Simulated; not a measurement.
Levels about the gap of amorphous Si24Al6Y6O48N12 (96 atoms in a cell of 1235 Å³, 3.10 g/cm³; zone centre alone, so wide bands show as single levels with stretches between that a denser mesh fills), at the geometry that PBE relaxed, where it gives 0.0 GPa on a denser mesh. The participation number counts the atoms over which a state spreads; weights are charges in smoothed Voronoi cells. The levels come from a single point, so bond lengths are those of that geometry. Method of the levels: PBE, scalar-relativistic without spin-orbit coupling. Sampling: the zone centre alone; Fermi-Dirac width 0.02 eV; no spin polarisation. At PBE the levels at the filled edge of the gap are localised (band-tail or defect states), and the nearest filled and empty levels that cover more than seven atoms lie 3.7 eV apart at the zone centre (the filled one, over 7.3 of 96 atoms, is itself far from spread over the whole cell).

It comes from a melt-quench run on a machine-learned potential (CHGNet), relaxed afterwards by DFT. O and N atoms were pushed apart under 1.9 Å during the dynamics, to hinder bonds among them. The hot cell started wider than the set density and was brought back towards it in steps. It is the lowest in DFT energy of 2 quenches. It is a model cell: composition and starting density were chosen by hand, and all elements were melted together. No dispersion term was used. Its density started from a set value of 3.20 and ended at 3.10 g/cm³. The simulated quench (nominally 570 K/ps over its main leg) is rapid and tends to freeze in more defects than a deposited or slowly cooled glass has. One small periodic cell is one sample of the glass; other quenches scatter about these values. Volume and shape were free in the relaxation.

```
E - E(highest filled), eV  filling  participation number       largest on  weight N  weight O  weight Y  weight Si
-------------------------  -------  --------------------  ---------------  --------  --------  --------  ---------
-0.89                       filled                  13.8  O, 3 neighbours      0.26      0.67      0.02       0.04
-0.85                       filled                  12.1  N, 3 neighbours      0.48      0.42      0.02       0.06
-0.78                       filled                   8.6  N, 3 neighbours      0.41      0.53      0.00       0.05
-0.45                       filled                   7.3  N, 3 neighbours      0.64      0.28      0.00       0.06
-0.35                       filled                   6.0  N, 3 neighbours      0.61      0.26      0.05       0.04
-0.14                       filled                   3.7  N, 3 neighbours      0.69      0.20      0.04       0.04
0.00                        filled                   3.4  N, 3 neighbours      0.75      0.15      0.01       0.05
3.28                         empty                  74.8  Y, 6 neighbours      0.12      0.48      0.15       0.19
3.82                         empty                   4.2  Y, 6 neighbours      0.06      0.28      0.59       0.06
3.99                         empty                  11.4  Y, 6 neighbours      0.04      0.32      0.57       0.06
4.17                         empty                  15.0  Y, 6 neighbours      0.06      0.31      0.52       0.10
4.27                         empty                  10.6  Y, 6 neighbours      0.08      0.33      0.47       0.11
4.37                         empty                  10.7  Y, 6 neighbours      0.07      0.31      0.54       0.06
4.45                         empty                  13.3  Y, 6 neighbours      0.05      0.33      0.54       0.07
```

Most localised among these is the filled level at +0.00 eV, on a N atom, which has 3 neighbours (Si 1.69 Å, Al 1.81 Å, Al 1.84 Å).
